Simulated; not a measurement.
**A computed series for Mo: alloy series**

Start from Mo in the bcc (W type) structure (space group Im-3m, No. 229; a = 3.130 Å).

The other end (x = 1) is Cr in the bcc (W type) structure (space group Im-3m, No. 229; non-magnetic): 11.14 Å³/atom, gap zero.

Cr replaces a fraction x of Mo; each row is one arrangement (x, atoms in the cell, starting space group or random), fully relaxed.

Calculations: PBEsol (PAW; 420 eV plane waves; no SOC).

Notes on the quantities. mixing energy: to 0.01 eV only: unlike meshes or grids; deviation of the volume from the linear: Vegard-type) interpolation.

```json
[
 {"change": "base", "mixing energy": "–", "density": "10.40 g/cm³", "deviation of the volume from the linear": "–"},
 {"change": "x(Cr) = 0.25, 4 atoms, R-3m", "mixing energy": "+0.08 eV/atom", "density": "9.80 g/cm³", "deviation of the volume from the linear": "+0.8 %"},
 {"change": "x(Cr) = 0.333, 3 atoms, P-3m1", "mixing energy": "+0.08 eV/atom", "density": "9.61 g/cm³", "deviation of the volume from the linear": "+0.8 %"},
 {"change": "x(Cr) = 0.5, 4 atoms, Fd-3m", "mixing energy": "___", "density": "9.21 g/cm³", "deviation of the volume from the linear": "___"},
 {"change": "x(Cr) = 0.75, 4 atoms, Immm", "mixing energy": "+0.08 eV/atom", "density": "8.51 g/cm³", "deviation of the volume from the linear": "+0.8 %"}
]
```

Question: Some entries are withheld; estimate them.

Answer: 
- x(Cr) = 0.5, 4 atoms, Fd-3m, mixing energy: +0.09 eV/atom
- x(Cr) = 0.5, 4 atoms, Fd-3m, deviation of the volume from the linear: +0.7 %

These are small ordered cells, not random alloys; other orderings at the same x differ. No phonon test of stability was made. Seeded moments were not kept for x(Cr) = 0.25, 4 atoms, R-3m, Mo → Cr, x(Cr) = 0.333, 3 atoms, P-3m1 and x(Cr) = 0.5, 4 atoms, Fd-3m and more. All final runs are without spin polarisation. Real Cr is antiferromagnetic at low temperature and ambient pressure, an order that this cell doesn't hold.
